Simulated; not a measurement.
GaP (R3m), PBE with spin-orbit coupling, rigid bands: Condition of this run: uniaxial stress along [111] of 4.2 GPa (compression positive) (the target of the relaxation). band gap 1.26 eV, N_c = 8.50e18 cm⁻³ and N_v = 7.63e18 cm⁻³ at 300 K, conductivity masses of 0.250 mₑ (electrons) and 0.313 mₑ (holes) along the cubic axes; under this stress both masses differ strongly between [111] and the directions across it. Take k_BT = 0.02585 eV.

### Question
A film of it, with its normal along a cubic axis, is 3 nm thick. Estimate the confinement energies in an infinite well.

### Answer
ħ²π²/(2m t²) = 0.376 eV·nm²/(m/mₑ × t²) gives 167 meV for electrons and 133 meV for holes, so the gap would widen to about 1.56 eV. Finite barriers and nonparabolic bands lower this, and with several valleys or bands the heaviest mass along the normal sets the lowest level, not this average.

### Question
What thermal injection velocity √(2k_BT/πm) limits a ballistic channel along a cubic axis?

### Answer
1.08e7 cm/s for electrons and 9.62e6 cm/s for holes, a ratio of √(m_h/m_e) = 1.12, for dilute carriers.

### Question
What built-in voltage has an abrupt junction with N_A = 1e17 and N_D = 1e18 cm⁻³, all dopants ionised?

### Answer
V_bi = E_g/e − (k_BT/e) ln(N_c N_v/(N_A N_D)) = 1.26 − 0.02585 × 6.47 = 1.09 V. It follows the computed gap one for one, and PBE puts that gap too low.

Rigid, parabolic bands with the computed gap; masses take one relaxation time for all states. Geometry: cell and atoms relaxed with PBEsol.
